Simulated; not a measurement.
A user runs the unnamed code on MnIn2Se2S2 (R3m, 7 atoms in the cell) and asks whether the run is sound. The aim is a self-consistent single point with DFT, LDA (PW92), plane waves, PAW files made with PBE.

The input file:

Unnamed-code input:
```yaml
crystal:
  lattice:
    - [2.026635, 1.170078, 12.439407]
    - [-2.026635, 1.170078, 12.439407]
    - [0.000000, -2.340157, 12.439407]
  atoms:
    - { symbol: Mn, position: [0.778600, 0.778600, 0.778600], spin: 4.0 }
    - { symbol: In, position: [0.002863, 0.002863, 0.002863] }
    - { symbol: In, position: [0.224123, 0.224123, 0.224123] }
    - { symbol: Se, position: [0.293553, 0.293553, 0.293553] }
    - { symbol: Se, position: [0.706160, 0.706160, 0.706160] }
    - { symbol: S, position: [0.866310, 0.866310, 0.866310] }
    - { symbol: S, position: [0.124413, 0.124413, 0.124413] }
kpoints:
  mp_grid: { grid: [1, 1, 1], shift: [0.5, 0.5, 0.5] }
hamiltonian:
  xc: lda
  pseudopotentials: { paw: { folder: ./paw }, kind: paw }
magnetization:
  spin_polarized: true
scf:
  occupations: { method: gaussian, width: 0.136 }
output:
  forces: true
  eigenvalues: true
  stress: true
```

The program printed (abridged):

```
WARN basis.ecutwfc = 420 eV, the default
WARN dft: RAYON_NUM_THREADS=1 ignored (pool sized by the plan → 1); use --threads N
   [... lines left out ...]
k-points: 1
PAW frozen core: Mn, regenerated for the run's functional, and the local potential with it
PAW frozen core: In, regenerated for the run's functional, and the local potential with it
PAW frozen core: Se, regenerated for the run's functional, and the local potential with it
PAW frozen core: S, regenerated for the run's functional, and the local potential with it
Initial density: superposition of atomic densities (chi_scale 0.1, normalization cell, long waves kept (reshape's long-wave potential 0.50 eV rms))
Starting moments: Σ|m| = 4 μB on 1 of 7 sites
Initial wavefunctions: pseudopotential atomic-orbital guess
Eigensolver: davidson
Functional: x = slater, c = lda
SCF iter   1: F=—  HF=-27246.763135 eV  |F-HF|=—  |Δ(HF+E_count)|=         —  Δρ=5.45e-2 (↑5.45e-2 ↓2.65e-2)  dr2=1.45e1  dr2_m=8.13e-1  M=4.994 μB ∫|m|=5.012 μB  β_m=0.30  ethr=3.10e-3  ⟨swp⟩=8.0  Hψ=459  notcnv=0
Mixer restart at iter 1: flushing history
all-band conjugate gradients solve this SCF's bands
preconditioner: auto → Resta (q_TF=auto, 2.414 Å⁻¹)
   [... lines left out ...]
SCF iter  15: F=—  HF=-27245.452635 eV  |F-HF|=—  |Δ(HF+E_count)|=   1.54e-8  Δρ=1.78e-6 (↑1.52e-6 ↓1.78e-6)  dr2=3.12e-8  dr2_m=2.39e-9  M=4.040 μB ∫|m|=4.612 μB  β_m=0.77  ethr=1.35e-9  ⟨swp⟩=1.5  Hψ=120  notcnv=0  defer=8
SCF iter  16: F=-27245.452635 eV  HF=-27245.452635 eV  |F-HF|=8.13e-8  |Δ(HF+E_count)|=   2.19e-9  Δρ=3.98e-6 (↑3.98e-6 ↓1.94e-6)  dr2=8.87e-8  dr2_m=7.50e-9  M=4.040 μB ∫|m|=4.612 μB  ethr=3.67e-11  ⟨swp⟩=9.5  Hψ=537  notcnv=0
SCF 1 converged in 16 iterations: F = -27245.452635 eV  dr2 = 8.87e-8
Crystal: 7 atoms, lattice volume = 176.987 Å³
Initial density: read from a saved state, or passed on in memory by an earlier SCF of this step, an earlier step, the calling program or the single point that …
Starting moments: Σ|m| = 4 μB on 1 of 7 sites; this step starts from the density that it was given
Initial wavefunctions: those read from a saved state, or passed on in memory by an earlier step or the calling program
iter 1 solved again at ethr=1.04e-10 eV; its pass at ethr=1.18e-6 eV (dr2=8.88e-8 eV) is discarded
   [... lines left out ...]
preconditioner: auto → Kerker (q_TF=auto, 2.414 Å⁻¹)
spin=Collinear: Kerker preconditioning applied to the charge; magnetization (m = ρ↑ − ρ↓) channel mixes plain (no charge-response kernel on spin).
preconditioner: auto → Resta (q_TF=auto, 2.414 Å⁻¹)
spin=Collinear: Resta preconditioning applied to the charge; magnetization (m = ρ↑ − ρ↓) channel mixes plain (no charge-response kernel on spin).
Crystal: 7 atoms, lattice volume = 176.987 Å³
preconditioner: auto → Resta (q_TF=auto, 2.414 Å⁻¹)
spin=Collinear: Resta preconditioning applied to the charge; magnetization (m = ρ↑ − ρ↓) channel mixes plain (no charge-response kernel on spin).
Crystal: 7 atoms, lattice volume = 176.987 Å³
preconditioner: auto → Resta (q_TF=auto, 2.414 Å⁻¹)
spin=Collinear: Resta preconditioning applied to the charge; magnetization (m = ρ↑ − ρ↓) channel mixes plain (no charge-response kernel on spin).
   [... lines left out ...]
  atom   7  S      0.00000000    -0.00000000     0.33586363
--- Stress (GPa, compression-positive) ---
       16.012433       0.000000      -0.000000
        0.000000      16.012433       0.000000
       -0.000000       0.000000       0.240879
  P = ⅓ Tr σ = 10.7552 GPa (107.552 kbar)
  The stress holds the Pulay correction. Without it, at fixed plane waves, as pw.x and ABINIT print it: P = 10.7226 GPa
```

### Question
Is this run sound? If not, what is wrong?

### Answer
The run is not sound. The fault is a single k-point for a small cell that is metallic at this level (LDA underestimates gaps, so the real compound may be a semiconductor). One k-point cannot sample the Fermi surface of a small cell. To fix it, use a converged k-point mesh. The run converged, with 34 iterations in all over 3 SCF loops without an error; against the sound input the free energy goes up by 2.60 eV/atom, the pressure goes from -3.46 to 10.76 GPa, the largest force goes from 0.249 to 2.383 eV/Å and the size of the net moment goes from 0.69 to 0.14 μB/atom. These values belong to the state that the run ended on, with 1.0 μB in the cell and a free energy of -27245.510 eV. The first SCF loop, shown in the log, had converged on a higher state with 4.040 μB in the cell and -27245.453 eV, so the moment at this single k-point also depends on which state the run finds.

The sound input it was made from differs as follows (other fixes are possible):
```diff
-  mp_grid: { grid: [1, 1, 1], shift: [0.5, 0.5, 0.5] }
+  mp_grid: { grid: [5, 5, 5], shift: [0.5, 0.5, 0.5] }
```

With that input, the run converged in 17 iterations: free energy E − TS (on the zero of these files) -27263.7418 eV; Fermi level (on the code's own zero) 7.39 eV; pressure -3.46 GPa; largest force (vector length) 0.249 eV/Å; size of the cell's spin moment 4.84 μB (DFT, LDA (PW92), plane waves, PAW files made with PBE).

On the sound input: the starting cell comes from a database of computed structures (which also holds hypothetical and non-ambient phases and stackings), without a prior relaxation at this level. With one magnetic atom in the cell only a parallel order is possible. With a pressure of about -3 GPa the cell is away from its equilibrium volume at this level. The unnamed code's pressure includes its estimate of the finite-basis (Pulay) stress.
